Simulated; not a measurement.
Start of a relaxation of (AlAs)7/(InAs)7 zinc blende (110) superlattice on AlAs:

```xyz
28
Lattice="4.0512 0.0000 0.0000 0.0000 5.7272 0.0000 0.0000 0.0000 30.2937" Properties=species:S:1:pos:R:3 pbc="T T T"
Al     0.0000     0.0000     0.0000
As     2.0256     1.4318     0.0000
Al     2.0256     2.8636     2.0256
As     0.0000     4.2954     2.0256
Al     0.0000     0.0000     4.0512
As     2.0256     1.4318     4.0512
Al     2.0256     2.8636     6.0768
As     0.0000     4.2954     6.0768
Al     0.0000     0.0000     8.1024
As     2.0256     1.4318     8.1024
Al     2.0256     2.8636    10.1280
As     0.0000     4.2954    10.1280
Al     0.0000     0.0000    12.1537
As     2.0256     1.4318    12.1537
In     2.0256     2.8636    14.3175
As     0.0000     4.2954    14.3175
In     0.0000     0.0000    16.6196
As     2.0256     1.4318    16.6196
In     2.0256     2.8636    18.9216
As     0.0000     4.2954    18.9216
In     0.0000     0.0000    21.2237
As     2.0256     1.4318    21.2237
In     2.0256     2.8636    23.5257
As     0.0000     4.2954    23.5257
In     0.0000     0.0000    25.8278
As     2.0256     1.4318    25.8278
In     2.0256     2.8636    28.1298
As     0.0000     4.2954    28.1298
```

Computed with PBE (plane waves to 420 eV, PAW). Spin–orbit coupling is left out. Its k-point mesh 8×6×1, Fermi–Dirac width 0.01 eV.

Held fixed: cell quantities a, b, angles; free forces relaxed under 0.02 eV/Å.

Q: What does it relax into, and how much energy is released?

A: The energy falls by 0.940 eV, and the end has space group Pmm2, which the start had and the run cannot lower.

```xyz
28
Lattice="4.0512 0.0000 0.0000 0.0000 5.7272 0.0000 0.0000 0.0000 30.4197" Properties=species:S:1:pos:R:3 pbc="T T T"
Al     0.0000    -0.0446     0.0334
As     2.0256     1.3460     0.0743
Al     2.0256     2.8062     2.0639
As     0.0000     4.2271     2.0437
Al     0.0000    -0.0641     4.0728
As     2.0256     1.3655     4.0807
Al     2.0256     2.7995     6.1021
As     0.0000     4.2307     6.1021
Al     0.0000    -0.0641     8.1315
As     2.0256     1.3655     8.1235
Al     2.0256     2.8062    10.1403
As     0.0000     4.2271    10.1605
Al     0.0000    -0.0446    12.1708
As     2.0256     1.3460    12.1299
In     2.0256     2.8272    14.3273
As     0.0000     4.4482    14.3021
In     0.0000    -0.0216    16.6387
As     2.0256     1.5838    16.6619
In     2.0256     2.8474    18.9859
As     0.0000     4.4500    18.9768
In     0.0000    -0.0194    21.3119
As     2.0256     1.5823    21.3119
In     2.0256     2.8474    23.6379
As     0.0000     4.4500    23.6471
In     0.0000    -0.0216    25.9852
As     2.0256     1.5838    25.9620
In     2.0256     2.8272    28.2966
As     0.0000     4.4482    28.3218
```
